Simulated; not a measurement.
Start from BAs in the zinc blende structure (space group F-43m, No. 216).

```
CELL_PARAMETERS angstrom
      0.00000     2.40467     2.40467
      2.40467     0.00000     2.40467
      2.40467     2.40467     0.00000
ATOMIC_POSITIONS crystal
  As 0.75000 0.75000 0.75000
  B  0.00000 0.00000 0.00000
```

The values are results of plane-wave PAW DFT at the PBE level (unnamed code 420 eV), no SOC, not measurements.

Before the change:

- Gap character: indirect, Γ → a point along ⟨100⟩, 1.06 Å⁻¹ from Γ

The change: 0.0278 electrons added to each cell, a density of 1.0×10^21 cm⁻³, with a uniform compensating background at fixed cell and a 300 K Fermi–Dirac width.

Task: Predict the new Fermi level from band edge.

Result: The Fermi level relative to the doped band's edge (positive inside the band; to 0.05 eV) is +0.25 eV.

Task: Estimate the effect on the gap character.

Result: The gap character stays indirect, Γ → a point along ⟨100⟩, 1.06 Å⁻¹ from Γ.

Charged cell with a jellium background: band edges are those of the host's band count, and energies are not comparable with the neutral cell. Relaxations can't break the symmetry they start with, and stability was not tested.
